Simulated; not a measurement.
Base system: Pt in the fcc (Cu type) structure (space group Fm-3m, No. 225; a = 3.9721 Å; relaxed with 0.1 eV smearing). Axes: x, y, z lie along the cube axes.

The values are results of plane-wave PAW DFT at the PBE level (unnamed code 420 eV), no spin-orbit coupling, not measurements.

The change: the cell is stretched by 2.50 % along z with no lateral relaxation, atoms relaxed at fixed cell.

Problem. Predict the new stress and energy relative to the base.

Solution. The stress (xx, yy, zz, yz, xz, xy; compression positive) comes out as (-4.9, -4.9, -7.1, 0.0, 0.0, 0.0) GPa; the energy grows by 8.9 meV/atom.

The cells carry an imposed strain or load. Stability against distortions was not tested. All final runs are without spin polarisation. Pt lies near a magnetic instability that expansion can trigger; it was not tested.
